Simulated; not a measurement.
Step 1 of the relaxation of Li interstitial in silicon, charge +1: positions (Å) and forces (eV/Å). Level of theory: PBE, PAW (plane waves to 420 eV). 2×2×2 shifted k-points, no spin polarisation. The relaxation began from host sites, with small random moves. Other starts of this defect can end lower.

```
65
Lattice="10.9400 0.0000 0.0000 0.0000 10.9400 0.0000 0.0000 0.0000 10.9400" Properties=species:S:1:pos:R:3:forces:R:3 pbc="T T T"
Si     0.0040     0.0028    -0.0076   -0.0544    0.0003    0.1358
Si    -0.0026     2.7416     2.7295    0.0141   -0.0801    0.0788
Si     1.3709     1.3626     1.3742   -0.0017    0.0508   -0.0580
Si     1.3251     4.1243     4.1390    0.3007   -0.3211   -0.4520
Si     2.7405    -0.0069     2.7369   -0.3699   -0.1624   -0.3084
Si     2.7421     2.7354     0.0055   -0.3832   -0.1733   -0.1435
Si     4.0539     1.3616     4.0678    0.2308   -0.3187    0.9199
Si     4.0434     4.1117     1.3629    0.7050   -0.0727   -0.0424
Si     0.0079    -0.0042     5.4703   -0.0757   -0.0074   -0.0793
Si     0.0039     2.7412     8.1997   -0.0628   -0.0670    0.0150
Si     1.3617     1.3612     6.8348   -0.1816   -0.2571    0.3499
Si     1.3630     4.1006     9.5649    0.1621    0.0039    0.0705
Si     2.7410    -0.0059     8.2018   -0.0549    0.0755    0.1203
Si     2.6946     2.7197     5.5116    0.0526    0.0311    0.0066
Si     4.0995     1.3730     9.5790    0.0620   -0.1037   -0.0462
Si     4.1128     4.0947     6.8961   -0.2149    0.1552   -0.5991
Si     0.0053     5.4693    -0.0072   -0.1095   -0.0374   -0.0260
Si     0.0060     8.1983     2.7350   -0.0788    0.0701   -0.1029
Si     1.3673     6.8323     1.3602   -0.2889    0.3632   -0.2369
Si     1.3646     9.5649     4.0986    0.1270    0.0053    0.0460
Si     2.6893     5.4877     2.7003    0.0346    0.2703    0.5093
Si     2.7266     8.2069    -0.0026    0.1528   -0.0018    0.0766
Si     4.1513     6.8421     4.1371   -0.9309    0.3797   -0.7710
Si     4.1032     9.5792     1.3615   -0.0150   -0.1568    0.0694
Si     0.0051     5.4772     5.4682   -0.3598    0.2463    0.2812
Si     0.0049     8.2034     8.1976   -0.0643   -0.0009    0.1216
Si     1.3662     6.8290     6.8349    0.1296    0.1368   -0.0439
Si     1.3689     9.5707     9.5812   -0.0744    0.0145   -0.2018
Si     2.7354     5.4670     8.1965   -0.1463    0.1477    0.2652
Si     2.7435     8.2070     5.4679   -0.1326   -0.0735    0.0850
Si     4.0992     6.8364     9.5808   -0.0139    0.0567   -0.1954
Si     4.1000     9.5785     6.8313    0.0872   -0.0685    0.0317
Si     5.4776    -0.0036     0.0031   -0.0959    0.1481   -0.0019
Si     5.4494     2.6953     2.7750    0.4294   -0.3500   -1.4327
Si     6.8398     1.3712     1.3754    0.0075   -0.0823   -0.0585
Si     6.7873     4.0709     4.0935    0.7280    0.5407    0.3064
Si     8.2134     0.0017     2.7324   -0.0980   -0.0145    0.1417
Si     8.1986     2.7340    -0.0063    0.0661    0.1112    0.0747
Si     9.5783     1.3609     4.1043    0.0166    0.0898   -0.0828
Si     9.5742     4.1084     1.3609   -0.1049   -0.0127    0.0319
Si     5.4762    -0.0016     5.4764   -0.1718    0.1409   -0.2736
Si     5.4624     2.7326     8.2007    0.3732   -0.2279    0.2423
Si     6.8380     1.3692     6.8287    0.0596    0.0212    0.1020
Si     6.8294     4.1058     9.5747   -0.0178   -0.0941   -0.0706
Si     8.2009    -0.0006     8.2130    0.0452    0.0447   -0.0664
Si     8.2097     2.7343     5.4623   -0.1061    0.0152    0.0949
Si     9.5794     1.3731     9.5709   -0.0826   -0.0733   -0.0361
Si     9.5775     4.1083     6.8422   -0.0544   -0.0319   -0.1646
Si     5.4640     5.4722    -0.0064   -0.0307   -0.0334    0.2578
Si     5.4691     8.1972     2.7306    0.0969    0.1516   -0.0437
Si     6.8327     6.8449     1.3656   -0.0006   -0.1554   -0.0127
Si     6.8390     9.5656     4.0969   -0.0325    0.0923   -0.0222
Si     8.1987     5.4764     2.7358   -0.1711   -0.1845   -0.0398
Si     8.1991     8.2000     0.0046    0.0564    0.1493   -0.0204
Si     9.5770     6.8400     4.0951   -0.0720   -0.0672    0.1017
Si     9.5717     9.5792     1.3734    0.0799   -0.1137   -0.1823
Si     5.4445     5.5237     5.4777    0.8831   -0.4813    0.8681
Si     5.4707     8.2056     8.1960   -0.0857    0.0003    0.1108
Si     6.8451     6.8328     6.8386    0.1322    0.2064    0.0668
Si     6.8313     9.5756     9.5782    0.1285   -0.1240   -0.0758
Si     8.2036     5.4612     8.2040   -0.0045    0.0132    0.0760
Si     8.2075     8.2047     5.4614    0.0603    0.0230    0.0623
Si     9.5636     6.8377     9.5741    0.0884    0.0684   -0.0717
Si     9.5788     9.5788     6.8361   -0.1075   -0.0735    0.0591
Li     4.1533     4.0774     4.0828   -0.4603    0.1985    0.1834
```

The cell's energy here lies 0.37 eV above the relaxed end, reached after 4 steps.
